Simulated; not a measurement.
Bond-angle distributions (per cent of the angles at each element, bins of 10°) of a relaxed model of amorphous Zr₂₀O₄₃La₂ at 5.43 g/cm³. All values below come from PBE, scalar-relativistic without spin-orbit coupling (plane waves to 420 eV, PAW).

Preparation: random packing, a CHGNet melt and quench, and a DFT relaxation. O atoms were pushed apart under 1.9 Å during the dynamics, to hinder bonds among them. The hot cell was widened where its pressure passed 15 GPa and brought back towards the set density. It is the lowest in DFT energy of 2 quenches. It is a model cell: composition and starting density were chosen by hand, and all elements were melted together. No dispersion term was used. Its density started from a set value of 5.43 and ended at 5.43 g/cm³. Cooling (nominally 300 K/ps over its main leg) ran many orders faster than in experiment, which tends to leave more defects and strain. One small periodic cell is one sample of the glass; other quenches scatter about these values. The volume was held where the preparation left it and the shape relaxed, at a PBE pressure of -1.8 GPa (tension). Stress components on the final sampling reach 1.9 GPa.

Bonds are counted up to Zr-Zr 3.41 Å, Zr-O 2.66 Å, Zr-La 3.69 Å, O-O 1.58 Å, O-La 3.00 Å, La-La 3.96 Å. Two cations that share two anions don't count as bonded, nor two that share one unless they lie closer than Zr-Zr 3.32 Å, Zr-La 3.58 Å, La-La 3.85 Å.

```csv
angle (°),at Zr,at O,at La
50-60,0,0,0
60-70,6,0,22
70-80,28,0,6
80-90,15,2,11
90-100,10,16,17
100-110,5,36,11
110-120,6,16,3
120-130,7,11,8
130-140,7,11,8
140-150,10,5,6
150-160,4,2,3
160-170,2,0,6
170-180,1,0,0
```

They go with these counts of neighbours within the cut-offs, cation contacts included: Zr mean 6.6, most often 7; O mean 3.3, most often 3; La mean 6.5 (only two La atoms, one with 6 and one with 7, so the La column is a coarse sample).
